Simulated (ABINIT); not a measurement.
# ABINIT run on Cs (Im-3m, 1 atom in the cell): self-consistent single point

Computed with PBEsol, PAW (JTH v2.0 PBE PAW, files made for PBE) (plane waves; ABINIT 10.0.3).

The input file:

```
# Cs, JTH v2.0 PBE PAW
pp_dirpath "./"
pseudos "Cs.GGA_PBE-JTH.xml"
acell 9.9330452634 9.9330452634 9.9330452634
rprim
        -0.5773502692    0.5773502692    0.5773502692
         0.5773502692   -0.5773502692    0.5773502692
         0.5773502692    0.5773502692   -0.5773502692
natom 1
ntypat 1
znucl 55
typat 1
xcart    0.0000000000    0.0000000000    0.0000000000
ecut 571 eV
pawecutdg 1143 eV
ixc -116133
occopt 7
tsmear 0.1 eV
nband 10
kptopt 1
ngkpt 4 4 4
nshiftk 1
shiftk 0 0 0
nstep 100
toldfe 1.0e-09
prtwf 0
prtden 0
```

The program printed (abridged):

```
 Symmetries : space group Im -3 m (#229); Bravais cI (body-center cubic)

 -outvars: echo values of preprocessed input variables --------
            acell      9.9330452634E+00  9.9330452634E+00  9.9330452634E+00 Bohr
             ecut      2.09838648E+01 Hartree
              ixc     -116133
         kptrlatt        4    0    0      0    4    0      0    0    4
          kptrlen      3.97321811E+01
            natom           1
            nband          10
            ngfft          45      45      45
          ngfftdg          60      60      60
             nkpt           8
            nstep         100
             nsym          48
           ntypat           1
           occopt           7
        pawecutdg      4.20044789E+01 Hartree
            rprim     -5.7735026920E-01  5.7735026920E-01  5.7735026920E-01
                       5.7735026920E-01 -5.7735026920E-01  5.7735026920E-01
                       5.7735026920E-01  5.7735026920E-01 -5.7735026920E-01
          spgroup         229
           toldfe      1.00000000E-09 Hartree
           tsmear      3.67493254E-03 Hartree
            typat      1
           useylm           1
            znucl       55.00000

== DATASET  1 ==================================================================

 Real(R)+Recip(G) space primitive vectors, cartesian coordinates (Bohr,Bohr^-1):
 R(1)= -5.7348464  5.7348464  5.7348464  G(1)=  0.0000000  0.0871863  0.0871863
 R(2)=  5.7348464 -5.7348464  5.7348464  G(2)=  0.0871863  0.0000000  0.0871863
 R(3)=  5.7348464  5.7348464 -5.7348464  G(3)=  0.0871863  0.0871863  0.0000000
 Unit cell volume ucvol=  7.5444112E+02 bohr^3
 Angles (23,13,12)=  1.09471221E+02  1.09471221E+02  1.09471221E+02 degrees

 Coarse grid specifications (used for wave-functions):

 getcut: wavevector=  0.0000  0.0000  0.0000  ngfft=  45  45  45
         ecut(hartree)=     20.984   => boxcut(ratio)=   2.14925

 Fine grid specifications (used for densities):

 getcut: wavevector=  0.0000  0.0000  0.0000  ngfft=  60  60  60
         ecut(hartree)=     42.004   => boxcut(ratio)=   2.07041

   4.74722240E+02                                ecore*ucvol(ha*bohr**3)

_setup2: Arith. and geom. avg. npw (full set) are    3459.609    3459.596

--- !BeginCycle
solver: {iscf: 17, nstep: 100, nline: 4, wfoptalg: 10, }
tolerances: {toldfe: 1.00E-09, }
...

     iter   Etot(hartree)      deltaE(h)  residm     nres2
 ETOT  1  -20.447033312438    -2.045E+01 1.952E-02 1.912E-02
 ETOT  2  -20.455968080837    -8.935E-03 9.172E-04 5.383E-03
 ETOT  3  -20.455981896502    -1.382E-05 1.078E-04 2.229E-03
 ETOT  4  -20.455997659835    -1.576E-05 5.339E-05 1.933E-04
 ETOT  5  -20.455999316219    -1.656E-06 6.753E-06 1.358E-05
 ETOT  6  -20.455999403439    -8.722E-08 4.875E-06 2.763E-07
 ETOT  7  -20.455999409016    -5.577E-09 6.927E-07 2.316E-08
 ETOT  8  -20.455999409462    -4.457E-10 5.966E-07 1.269E-09
 ETOT  9  -20.455999409478    -1.609E-11 1.162E-07 4.809E-11

 At SCF step    9, etot is converged :
  for the second time, diff in etot=  1.609E-11 < toldfe=  1.000E-09

 Cartesian components of stress tensor (hartree/bohr^3)
  sigma(1 1)=  7.13255647E-06  sigma(3 2)=  0.00000000E+00
  sigma(2 2)=  7.13255647E-06  sigma(3 1)=  0.00000000E+00
  sigma(3 3)=  7.13255647E-06  sigma(2 1)=  0.00000000E+00

 ----iterations are completed or convergence reached----

 reduced coordinates (array xred) for    1 atoms
       0.000000000000      0.000000000000      0.000000000000
 cartesian forces (eV/Angstrom) at end:
    1     -0.00000000000000    -0.00000000000000    -0.00000000000000
 frms,max,avg= 0.0000000E+00 0.0000000E+00   0.000E+00  0.000E+00  0.000E+00 e/A
 length scales=  9.933045263400  9.933045263400  9.933045263400 bohr
              =  5.256341165284  5.256341165284  5.256341165284 angstroms
 Fermi (or HOMO) energy (hartree) =   0.01452   Average Vxc (hartree)=  -0.20640
 Eigenvalues (hartree) for nkpt=   8  k points:
 kpt#   1, nband= 10, wtk=  0.01563, kpt=  0.0000  0.0000  0.0000 (reduced coord)
  -0.86194   -0.37334   -0.37334   -0.37334   -0.04889    0.10648    0.10648    0.10648
   0.13930    0.13930
      occupation numbers for kpt#   1
   2.00000    2.00000    2.00000    2.00000    2.00000    0.00000    0.00000    0.00000
   0.00000    0.00000
 prteigrs : prtvol=0 or 1, do not print more k-points.

--- !EnergyTerms
comment             : Components of total free energy in Hartree
kinetic             :  5.26371441542581E+00
hartree             :  4.94856950136059E+00
xc                  : -1.21295497675578E+01
Ewald energy        : -1.28502967241969E+01
psp_core            :  6.29236961911565E-01
local_psp           : -1.41939416268792E+01
spherical_terms     :  7.87722738770396E+00
internal            : -2.04550398522320E+01
'-kT*entropy'       : -9.58166825921503E-04
total_energy        : -2.04559980190579E+01
total_energy_eV     : -5.56636014335984E+02
...

-Cartesian components of stress tensor (GPa)         [Pressure= -2.0985E-01 GPa]
- sigma(1 1)=  2.09847021E-01  sigma(3 2)=  0.00000000E+00
- sigma(2 2)=  2.09847021E-01  sigma(3 1)=  0.00000000E+00
- sigma(3 3)=  2.09847021E-01  sigma(2 1)=  0.00000000E+00

 Calculation completed.
```

The run converged in 9 iterations.

The starting cell has typed, rounded lattice constants, without a prior relaxation at this level. Its lattice was rescaled by up to half a per cent. The potentials were made for another functional than the one used. The 4 × 4 × 4 k-mesh is coarse for a metal, so the small pressure and the entropy term can't be taken as converged.

These are the values that this program gave, and no reference: the one-centre exchange-correlation terms come from a truncated expansion.
